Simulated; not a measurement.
Starting structure for the (101) surface of orthorhombic SnS in its 1x1 cell (cut with top plane Sn, bottom plane Sn), relaxed from an ideal cut (the real face may reconstruct), outermost plane spacing 0.39 Å in the ideal cut (one of several cuts of this face), with 2 S a cell over the bulk's ratio, from a spin-polarised start.

```
CELL_PARAMETERS angstrom
      3.99772     0.00000     0.00000
      0.00000    11.93937     0.00000
      0.00000     0.00000    30.50000
ATOMIC_POSITIONS crystal
  Sn 0.25000 0.91110 0.26888
  S  0.25000 0.18894 0.28161
  S  0.25000 0.69529 0.28810
  S  0.75000 0.43235 0.32003
  S  0.75000 0.93870 0.32652
  Sn 0.75000 0.21654 0.33925
  Sn 0.75000 0.74521 0.36859
  Sn 0.25000 0.51007 0.37017
  Sn 0.25000 0.03873 0.39950
  S  0.25000 0.31658 0.41223
  S  0.25000 0.82292 0.41873
  S  0.75000 0.55999 0.45065
  S  0.75000 0.06634 0.45715
  Sn 0.75000 0.34418 0.46988
  Sn 0.75000 0.87284 0.49921
  Sn 0.25000 0.63771 0.50079
  Sn 0.25000 0.16637 0.53012
  S  0.25000 0.44422 0.54285
  S  0.25000 0.95056 0.54935
  S  0.75000 0.68763 0.58127
  S  0.75000 0.19397 0.58777
  Sn 0.75000 0.47182 0.60050
  Sn 0.75000 0.00048 0.62983
  Sn 0.25000 0.76535 0.63141
  Sn 0.25000 0.29401 0.66075
  S  0.25000 0.57185 0.67348
  S  0.25000 0.07820 0.67997
  S  0.75000 0.81527 0.71190
  S  0.75000 0.32161 0.71839
  Sn 0.75000 0.59946 0.73112
```

The numbers are results of PBE with D3(BJ) dispersion (plane waves to 420 eV, PAW), not measurements.

Slab: 30 atoms, S16Sn14, 14.1 Å thick at the start; k 7x3x1, smearing 0.025 eV, dipole-corrected; all atoms relaxed; start symmetry kept, larger cells not searched; spin-polarised from one start with parallel moments (other orders not tried), no spin-orbit, no U.

**Question.** Which atoms move most when this structure relaxes, how far, and what energy is gained?

**Answer.** the energy falls by 2.62 eV; 10 S–Sn bonds formed; 2 S–Sn bonds broke. The starting moments vanish: the run ends non-magnetic. Moves over a fifth of the largest (Å, atoms counted from 1):

```csv
atom,Δx,Δy,Δz
S3,0.00,-0.12,1.23
S28,0.00,0.12,-1.23
Sn1,0.00,0.36,0.32
Sn30,0.00,-0.36,-0.32
S12,0.00,0.02,-0.40
S19,0.00,-0.02,0.40
Sn8,0.00,-0.34,-0.18
Sn23,0.00,0.34,0.18
S11,0.00,0.04,0.36
S20,0.00,-0.04,-0.36
S2,0.00,-0.33,0.01
S29,0.00,0.33,-0.01
S5,0.00,-0.01,0.31
S26,0.00,0.01,-0.31
Sn7,0.00,0.06,0.30
Sn24,0.00,-0.06,-0.30
S10,0.00,-0.26,0.08
S21,0.00,0.26,-0.08
Sn9,0.00,0.14,0.21
Sn22,0.00,-0.14,-0.21
S4,0.00,-0.19,-0.16
Sn15,0.00,0.04,0.25
Sn16,0.00,-0.04,-0.25
S27,0.00,0.19,0.16
```

Path of the relaxation:

| step | E − E_final (eV) | largest force component (eV/Å) |
|---|---|---|
| 1 | 2.617 | 1.396 |
| 3 | 1.192 | 0.476 |
| 5 | 0.967 | 0.219 |
| 7 | 0.520 | 0.431 |
| 10 | 0.059 | 0.170 |
| 12 | 0.007 | 0.077 |
| 14 | 0.003 | 0.058 |
| 16 | 0.000 | 0.018 |
